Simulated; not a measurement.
A 2x1 cell of the 1x1 (110) surface of zinc-blende GaAs (cut with top plane As + Ga), relaxed from a rattled start

Host crystal: zinc-blende GaAs, with a band gap (PBE, scalar-relativistic without spin-orbit coupling).

The numbers are results of PBE (plane waves to 420 eV, PAW), not measurements.

Set-up: 20 atoms, 8.6 Å thick at the start (thin: gaps and levels are the slab's own); mesh 3x4x1; 0.01 eV smearing; dipole correction on; 8 atoms held, the rest relaxed; no symmetry held; no spin, no spin-orbit, no U.

- energy gained against the symmetric clean supercell = 0.000 eV
